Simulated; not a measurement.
A set of related cells and their Bader charge of metal.

Cell A: MgO (rock salt, Fm-3m), 2 atoms in the cell, k-point mesh 14×14×14 on the run's own vectors.
```yaml
crystal:
  lattice:
    - [0.00000, 2.12720, 2.12720]
    - [2.12720, 0.00000, 2.12720]
    - [2.12720, 2.12720, 0.00000]
  atoms:
    - { symbol: Mg, position: [0.00000, 0.00000, 0.00000] }
    - { symbol: O, position: [0.50000, 0.50000, 0.50000] }
```

Cell B: BaO (rock salt, Fm-3m), 2 atoms in the cell, k-point mesh 10×10×10 on the run's own vectors.
Space group Fm-3m (No. 225); a = b = c = 5.5740 Å, α = β = γ = 90.00°

```csv
atom,site,symmetry,x,y,z
Ba,4a,m-3m,0.0000,0.0000,0.0000
O,4b,m-3m,0.5000,0.5000,0.5000
```
(The calculation used a cell of 2 atoms; values per cell refer to that cell.)

Plane-wave PAW calculations with the program, its PAW set soft_1, cutoff 420 eV, 500 eV for r2SCAN. The structures are at rest with PBE; other levels are single points on them. HSE06 runs on coarser k-point meshes. Neutral cells; Fermi-Dirac smearing of at most 0.05 eV in the solids, energies taken to zero width. The lattices are those relaxed with PBE, so at other levels the solids can be strained, which adds to the spread. Spin-orbit coupling is left out. A dispersion term ran beside these levels; it doesn't touch the electrons. Electrons of density maxima off the nuclei are shared among the atoms. Mean over the atoms, with the range where they differ; positive means electrons lost.

Problem. What does HSE06 give for the Bader charge of metal of each cell (e)?

Solution. 
| system | HSE06 |
|---|---|
| A | 1.74 |
| B | 1.51 |

With HSE06 the value of A exceeds that of B by 0.23 e.

Problem. How do the other levels compare?

Solution. 
```tsv
cell	PBE	r2SCAN
A	1.72	1.74
B	1.44	1.48
```

With PBE the value of A exceeds that of B by 0.28 e. With r2SCAN the value of A exceeds that of B by 0.26 e.
